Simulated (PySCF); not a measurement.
PySCF 2.14.0, MP2 (frozen core)/cc-pvdz: CN(C)[SiH2]N[Si](C)(C)C, 27 atoms. The geometry is a generated start, not checked to be a minimum at this level.

```json
{
  "task": "mp2",
  "basis": "cc-pvdz",
  "two_electron_scheme": "exact four-centre integrals",
  "frozen_core": "true",
  "mf.init_guess": "minao (default)",
  "mf.DIIS": "CDIIS (default)",
  "mf.diis_space": "8 (default)",
  "mf.conv_tol": "1e-09 (default)",
  "basis functions (reference run)": "224"
}
```

On 4 threads, 1 BLAS thread. Build: conda-forge: OpenMP (GNU), OpenBLAS with its own threads, libcint, Libxc. One run each, on a shared machine, so no times are given.

Values of mol.max_memory tried: 8000 MB, 4000 MB, 2000 MB, 1000 MB, 500 MB, 300 MB, 200 MB.

Question: What happens as the memory setting falls?

Answer: It runs down to 200 MB, the lowest tried, with the same result. At 8000 MB: SCF integrals in memory, transformation in memory. From 2000 MB down: direct SCF, transformation through a file.

| mol.max_memory | path | peak memory |
|---|---|---|
| 8000 MB | SCF integrals in memory, transformation in memory | 3.6 GiB |
| 4000 MB | SCF integrals in memory, transformation in memory | 3.6 GiB |
| 2000 MB | direct SCF, transformation through a file | 1.8 GiB |
| 1000 MB | direct SCF, transformation through a file | 1.8 GiB |
| 500 MB | direct SCF, transformation through a file | 1.8 GiB |
| 300 MB | direct SCF, transformation through a file | 1.8 GiB |
| 200 MB | direct SCF, transformation through a file | 1.8 GiB |

Peak memory is the kernel's count for the largest process, libraries included and scratch files not. The peak passes the setting at 1000 MB, 500 MB, 300 MB, 200 MB: it is no hard cap. MP2's transformation through a file may take 2000 MB even at lower settings.
